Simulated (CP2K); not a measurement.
CP2K run on GaP (R3m, 2 atoms in the cell): self-consistent single point.

Level of theory: CP2K 2026.2 with PBE, GAPW, pob-TZVP-rev2 basis, all electrons, non-relativistic.

```yaml
crystal:
  lattice:
    - [3.86529, 0.00000, 0.00000]
    - [1.93265, 3.34744, 0.00000]
    - [1.93265, 1.11581, 3.15600]
  atoms:
    - { symbol: Ga, position: [0.00528, 0.00528, 0.00528] }
    - { symbol: P, position: [0.25000, 0.25000, 0.25000] }
```

Reference input (self-consistent single point, DFT PBE, GPW, DZVP-MOLOPT-SR-GTH basis, GTH-PBE potentials (GTH_POTENTIALS)): CUTOFF = 600 Ry; REL_CUTOFF = 40 Ry; SMEAR/METHOD = FERMI_DIRAC; ELECTRONIC_TEMPERATURE = 232.09 K; KPOINTS/SCHEME = MONKHORST-PACK 3 3 3; XC_FUNCTIONAL = PBE; Ga/BASIS_SET = DZVP-MOLOPT-SR-GTH-q13; Ga/POTENTIAL = GTH-PBE-q13; P/BASIS_SET = DZVP-MOLOPT-SR-GTH-q5; P/POTENTIAL = GTH-PBE-q5; METHOD = GPW; EPS_DEFAULT = 1e-10. This run's input differs from it in these lines:

```diff
@@ -9,6 +9,6 @@
   &DFT
-    BASIS_SET_FILE_NAME BASIS_MOLOPT
-    POTENTIAL_FILE_NAME GTH_POTENTIALS
+    BASIS_SET_FILE_NAME BASIS_pob
+    POTENTIAL_FILE_NAME POTENTIAL
     &QS
-      METHOD GPW
+      METHOD GAPW
       EPS_DEFAULT 1E-10
@@ -16,3 +16,3 @@
     &MGRID
-      CUTOFF 600
+      CUTOFF 400
       REL_CUTOFF 40
@@ -24,3 +24,3 @@
       MAX_SCF 100
-      ADDED_MOS 4
+      ADDED_MOS 8
       &DIAGONALIZATION
@@ -74,8 +74,8 @@
     &KIND Ga
-      BASIS_SET DZVP-MOLOPT-SR-GTH-q13
-      POTENTIAL GTH-PBE-q13
+      BASIS_SET pob-TZVP-rev2
+      POTENTIAL ALL
     &END KIND
     &KIND P
-      BASIS_SET DZVP-MOLOPT-SR-GTH-q5
-      POTENTIAL GTH-PBE-q5
+      BASIS_SET pob-TZVP-rev2
+      POTENTIAL ALL
     &END KIND
```

Output, abridged:

```
 SCF WAVEFUNCTION OPTIMIZATION

  Step     Update method      Time    Convergence         Total energy    Change
     1 NoMix/Diag. 0.30E+00      -     2.57544124     -2266.0415915048 -2.27E+03
     2 Broy./Diag. 0.30E+00      -     0.10388610     -2266.8047603981 -7.63E-01
     3 Broy./Diag. 0.30E+00      -     0.08745954     -2266.2674818215  5.37E-01
     4 Broy./Diag. 0.30E+00      -     0.08568231     -2265.4124752816  8.55E-01
     5 Broy./Diag. 0.30E+00      -     0.11788506     -2266.2309814156 -8.19E-01
     6 Broy./Diag. 0.30E+00      -     0.15819331     -2264.8658318664  1.37E+00
   [... 90 lines left out ...]
    97 Broy./Diag. 0.30E+00      -     5.61492709     -2293.3175489259 -5.96E+01
    98 Broy./Diag. 0.30E+00      -     5.61477264     -2233.7602276646  5.96E+01
    99 Broy./Diag. 0.30E+00      -     5.61478449     -2293.3153164853 -5.96E+01
   100 Broy./Diag. 0.30E+00      -     5.61462907     -2233.7579769734  5.96E+01
  Leaving inner SCF loop after reaching   100 steps.

  Overlap energy of the core charge distribution:               0.00000000347067
  Self energy of the core charge distribution:               -700.85895395249054
  Core Hamiltonian energy:                                  -1705.19659342765635
  Hartree energy:                                              67.45984176982721
   [... lines left out ...]
  Fermi energy:                                                 0.59396975711357
  Total energy:                                             -2233.75797697337293
   [... lines left out ...]
 *  /   \                                                                      *
 * [ABORT]                                                                     *
 *  \___/     SCF run NOT converged. To continue the calculation regardless,   *
 *    |             please set the keyword IGNORE_CONVERGENCE_FAILURE.         *
 *  O/|                                                                        *
 * /| |                                                                        *
 * / \                                                            qs_scf.F:702 *
 *******************************************************************************

 ===== Routine Calling Stack =====

            4 scf_env_do_scf
            3 qs_energies
            2 qs_forces
            1 CP2K
Abort(1) on node 0 (rank 0 in comm 0): application called MPI_Abort(MPI_COMM_WORLD, 1) - process 0
```

The run ended unconverged after 100 iterations. 

The starting cell has typed, rounded lattice constants, without a prior relaxation at this level. Its lattice was rescaled by up to half a per cent. One atom was moved a little off its site on purpose. Values carry the incompleteness of an atom-centred basis.

Cost on one core of a shared machine: roughly 40 s.
